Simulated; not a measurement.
System: cubic perovskite CsPbF3. Method: BLYP (plane waves, PAW).

Run with plane-wave cutoff 520 eV, 8×8×8 k mesh, Fermi–Dirac smearing 0.01 eV, scalar-relativistic PAW data made under PBE.

The cell is scaled about its equilibrium volume:

```tsv
V (Å³/atom)	P (GPa)	direct gap at Γ (eV)	smallest gap on the k mesh (eV)
22.992	2.60	7.999	2.970
23.482	1.63	7.876	3.048
23.971	0.77	7.758	3.119
24.460	0.00	7.645	3.185
24.949	-0.68	7.536	3.244
25.438	-1.29	7.432	3.297
25.928	-1.83	7.331	3.346
```

The fundamental gap (3.18 eV at the equilibrium volume, with added k points) lies elsewhere than Γ–Γ.

Note: the cell is over a tenth larger than the published one: the level's own overestimate first of all, though another phase or state, or a fault of the published cell, is possible.

Spin–orbit coupling is not included; with these elements it can move the gap by several tenths of an eV or more.
